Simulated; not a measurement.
AlO3 (C2), PBEsol, rigid bands run with an electronic-structure code. Band gap 2.46 eV, N_c = 1.59e20 cm⁻³ and N_v = 2.39e20 cm⁻³ at 300 K, conductivity masses along x (a = (7.44, -1.85, 0.01) Å; b = (7.44, 1.85, 0.01) Å; c = (-0.56, 0.00, 2.88) Å) of 1.57 mₑ (electrons) and 1.28 mₑ (holes). Take k_BT = 0.02585 eV.

Q: Find the intrinsic carrier density and the intrinsic Fermi level.

A: n_i = √(N_c N_v) exp(−E_g/2k_BT) = 1.95e20 × exp(−47.58) = 4.2e-1 cm⁻³. The level lies (k_BT/2) ln(N_v/N_c) = 5 meV from mid-gap (positive towards the conduction band). Each 0.1 eV added to the gap lowers n_i by a factor of 6.9.

Q: A film of it is 5 nm thick, with its normal along the direction named. Estimate the confinement energies in an infinite well.

A: ħ²π²/(2m t²) = 0.376 eV·nm²/(m/mₑ × t²) gives 9.58 meV for electrons and 11.8 meV for holes, so the gap would widen to about 2.48 eV. Finite barriers and nonparabolic bands lower this, and with several valleys or bands the heaviest mass along the normal sets the lowest level, not this average.

Q: What thermal injection velocity √(2k_BT/πm) limits a ballistic channel along the direction named?

A: 4.29e6 cm/s for electrons and 4.76e6 cm/s for holes, a ratio of √(m_h/m_e) = 0.903, for dilute carriers.

Rigid bands with the computed gap; masses take one relaxation time for all states. Spin-orbit coupling is left out; where it splits the top of the valence band, N_v and the p-type Seebeck coefficient come out somewhat high without it.

Computed structure with no diffraction record at hand here (it may be known, metastable or hypothetical): AlO3 (C2).
